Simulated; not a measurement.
# A computed series for CaO: carrier doping

The parent structure is CaO in the rock salt structure (space group Fm-3m, No. 225; a = 4.767 Å).

Carriers are added at fixed cell with a uniform background; the Fermi–Dirac width is that of 300 K.

Method: plane-wave PAW DFT at the PBEsol level (unnamed code 420 eV), no SOC.

Notes on the quantities. Fermi level from band edge: Fermi level relative to the doped band's edge (positive inside the band; to 0.05 eV).

```json
[
 {"variant": "undoped", "Fermi level from band edge": "–", "gap between the host's bands": "3.54 eV"},
 {"variant": "electrons 5.0×10^20 cm⁻³", "Fermi level from band edge": "+0.15 eV", "gap between the host's bands": "3.55 eV"},
 {"variant": "electrons 5.0×10^21 cm⁻³", "Fermi level from band edge": "+0.75 eV", "gap between the host's bands": "3.56 eV"},
 {"variant": "electrons 7.0×10^21 cm⁻³", "Fermi level from band edge": "+0.95 eV", "gap between the host's bands": "3.56 eV"},
 {"variant": "electrons 2.0×10^22 cm⁻³", "Fermi level from band edge": "+1.70 eV", "gap between the host's bands": "3.57 eV"},
 {"variant": "holes 5.0×10^20 cm⁻³", "Fermi level from band edge": "+0.05 eV", "gap between the host's bands": "3.57 eV"},
 {"variant": "holes 5.0×10^21 cm⁻³", "Fermi level from band edge": "+0.25 eV", "gap between the host's bands": "3.83 eV"},
 {"variant": "holes 7.0×10^21 cm⁻³", "Fermi level from band edge": "+0.30 eV", "gap between the host's bands": "3.94 eV"},
 {"variant": "holes 2.0×10^22 cm⁻³", "Fermi level from band edge": "+0.40 eV", "gap between the host's bands": "4.73 eV"}
]
```

Carriers are added with a uniform compensating background; total energy and stress of such cells depend on the potential's zero and are not compared; many-body gap narrowing is missing at this level. All runs are without spin polarisation; holes in the narrow O 2p bands may favour a ferromagnetic state, which was not tried. Stability against distortions was not tested. The base started in Cmce and relaxed to Fm-3m at this level.
